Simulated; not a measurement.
# rock-salt TiN (1 1 0) on tetragonal HfO2 (1 0 0), one O vacancy in the substrate about 2 Å from each interface (film strained to the substrate, started from cuts of the bulks and a machine-learned relaxation; slabs Hf16O30 and N18Ti18, which can lie off the formulas)

A periodic stack without vacuum, rock-salt TiN (1 1 0) on tetragonal HfO2 (1 0 0), one O vacancy in the substrate about 2 Å from each interface (film strained to the substrate, started from cuts of the bulks and a machine-learned relaxation; slabs Hf16O30 and N18Ti18, which can lie off the formulas): substrate slab Hf16O30, film N18Ti18, surface cells [[0, -1], [2, 0]] and [[1, -1], [1, 2]], film strained by -2.0 and +1.2 %, outermost planes HfO/HfO and NTi/NTi as cut, which need not be the usual terminations and can put a slab off its formula.

The start was prepared with a machine-learned potential, and the result is one local minimum, with the in-plane cell held and forces under 0.04 eV/Å; the HfO2 slab has left the tetragonal form it was cut from (Hf atoms in its middle have about seven O neighbours, not eight), while the TiN film stays close to rock salt.

Computed with PBE (plane waves to 420 eV, PAW). Scalar-relativistic, without spin–orbit coupling; the runs are not spin-polarised; PBE gaps are too small against experiment. Its k-point mesh 5×4×1, Fermi–Dirac width 0.05 eV.

The interface area comes out as 37.9 Å² and the period comes out as 23.91 Å. The heights between the nearest atoms of the two slabs at the two interfaces comes out as 1.65 and 1.28 Å. The Hf–Ti contacts across the interfaces within 1.22 times the sum of covalent radii comes out as 22, mean 3.34 Å and the O–Ti contacts across the interfaces within 1.22 times the sum of covalent radii comes out as 7, mean 2.26 Å. The Hf–N contacts across the interfaces within 1.22 times the sum of covalent radii is 6, mean 2.21 Å.

```yaml
crystal:
  lattice:
    - [5.26335, 0.00210, -0.08650]
    - [0.00272, 7.20067, 0.34079]
    - [-0.40662, 4.46937, 24.15457]
  atoms:
    - { symbol: Hf, position: [0.51031, 0.32457, 0.03413] }
    - { symbol: Hf, position: [0.23603, 0.73188, 0.02629] }
    - { symbol: Hf, position: [0.96749, 0.08466, 0.09824] }
    - { symbol: Hf, position: [0.88447, 0.54380, 0.11776] }
    - { symbol: O, position: [0.63693, 0.04910, 0.06287] }
    - { symbol: O, position: [0.53447, 0.66934, 0.09305] }
    - { symbol: O, position: [0.17392, 0.18630, 0.02238] }
    - { symbol: O, position: [0.86883, 0.55702, 0.02631] }
    - { symbol: O, position: [0.70252, 0.28772, 0.12054] }
    - { symbol: O, position: [0.77021, 0.89526, 0.17467] }
    - { symbol: O, position: [0.19629, 0.35562, 0.10273] }
    - { symbol: O, position: [0.09460, 0.80656, 0.09977] }
    - { symbol: Hf, position: [0.40955, 0.28159, 0.18087] }
    - { symbol: Hf, position: [0.43081, 0.76938, 0.16519] }
    - { symbol: Hf, position: [0.99300, 0.91093, 0.24710] }
    - { symbol: Hf, position: [0.92096, 0.39768, 0.26165] }
    - { symbol: O, position: [0.65853, 0.50803, 0.19340] }
    - { symbol: O, position: [0.23350, 0.02502, 0.17020] }
    - { symbol: O, position: [0.15397, 0.50200, 0.18768] }
    - { symbol: O, position: [0.70346, 0.15567, 0.24433] }
    - { symbol: O, position: [0.80908, 0.65553, 0.28052] }
    - { symbol: O, position: [0.19894, 0.17486, 0.25623] }
    - { symbol: O, position: [0.32247, 0.74086, 0.24803] }
    - { symbol: Hf, position: [0.43336, 0.11974, 0.32850] }
    - { symbol: Hf, position: [0.47669, 0.65255, 0.33237] }
    - { symbol: Hf, position: [0.97204, 0.78624, 0.41007] }
    - { symbol: Hf, position: [0.02701, 0.32586, 0.40235] }
    - { symbol: O, position: [0.67136, 0.89401, 0.35067] }
    - { symbol: O, position: [0.76135, 0.27795, 0.33720] }
    - { symbol: O, position: [0.17784, 0.85658, 0.33021] }
    - { symbol: O, position: [0.24816, 0.40302, 0.32571] }
    - { symbol: O, position: [0.77753, 0.55098, 0.39504] }
    - { symbol: O, position: [0.23614, 0.06509, 0.40042] }
    - { symbol: O, position: [0.25934, 0.57233, 0.41309] }
    - { symbol: Hf, position: [0.46436, 0.98341, 0.49130] }
    - { symbol: Hf, position: [0.41657, 0.51816, 0.49858] }
    - { symbol: Hf, position: [0.97828, 0.70652, 0.57260] }
    - { symbol: Hf, position: [0.95708, 0.19127, 0.53678] }
    - { symbol: O, position: [0.66288, 0.75459, 0.46933] }
    - { symbol: O, position: [0.77159, 0.17337, 0.45566] }
    - { symbol: O, position: [0.16970, 0.78764, 0.48770] }
    - { symbol: O, position: [0.26100, 0.24681, 0.48060] }
    - { symbol: O, position: [0.73569, 0.94762, 0.54900] }
    - { symbol: O, position: [0.65443, 0.34303, 0.55201] }
    - { symbol: O, position: [0.22408, 0.94443, 0.57439] }
    - { symbol: O, position: [0.09978, 0.46106, 0.54230] }
    - { symbol: N, position: [0.45926, 0.15982, 0.65251] }
    - { symbol: N, position: [0.13103, 0.51297, 0.64639] }
    - { symbol: N, position: [0.80941, 0.81793, 0.65090] }
    - { symbol: N, position: [0.97156, 0.12106, 0.70709] }
    - { symbol: N, position: [0.64166, 0.44816, 0.70718] }
    - { symbol: N, position: [0.31267, 0.78381, 0.70929] }
    - { symbol: N, position: [0.81931, 0.73290, 0.77392] }
    - { symbol: N, position: [0.48590, 0.06871, 0.77293] }
    - { symbol: N, position: [0.15177, 0.39896, 0.77287] }
    - { symbol: N, position: [0.32837, 0.68626, 0.83456] }
    - { symbol: N, position: [0.99568, 0.01984, 0.83529] }
    - { symbol: N, position: [0.66105, 0.35233, 0.83578] }
    - { symbol: N, position: [0.16841, 0.30226, 0.89828] }
    - { symbol: N, position: [0.83946, 0.63728, 0.89911] }
    - { symbol: N, position: [0.50829, 0.96905, 0.89790] }
    - { symbol: N, position: [0.67044, 0.26129, 0.96058] }
    - { symbol: N, position: [0.35667, 0.57598, 0.96872] }
    - { symbol: N, position: [0.02196, 0.91910, 0.96131] }
    - { symbol: Ti, position: [0.64672, 0.95105, 0.70803] }
    - { symbol: Ti, position: [0.29490, 0.29246, 0.70434] }
    - { symbol: Ti, position: [0.98242, 0.61754, 0.70959] }
    - { symbol: Ti, position: [0.76874, 0.31863, 0.64335] }
    - { symbol: Ti, position: [0.48124, 0.66712, 0.65156] }
    - { symbol: Ti, position: [0.14186, 0.99404, 0.65242] }
    - { symbol: Ti, position: [0.99057, 0.51549, 0.83696] }
    - { symbol: Ti, position: [0.66523, 0.85048, 0.83725] }
    - { symbol: Ti, position: [0.32940, 0.18559, 0.83552] }
    - { symbol: Ti, position: [0.15808, 0.90184, 0.77233] }
    - { symbol: Ti, position: [0.81489, 0.23602, 0.76978] }
    - { symbol: Ti, position: [0.48236, 0.56895, 0.77195] }
    - { symbol: Ti, position: [0.34548, 0.09454, 0.95512] }
    - { symbol: Ti, position: [0.99978, 0.41690, 0.95888] }
    - { symbol: Ti, position: [0.70343, 0.76091, 0.95788] }
    - { symbol: Ti, position: [0.50180, 0.47678, 0.89938] }
    - { symbol: Ti, position: [0.17777, 0.80035, 0.89795] }
    - { symbol: Ti, position: [0.83580, 0.13364, 0.90177] }
```
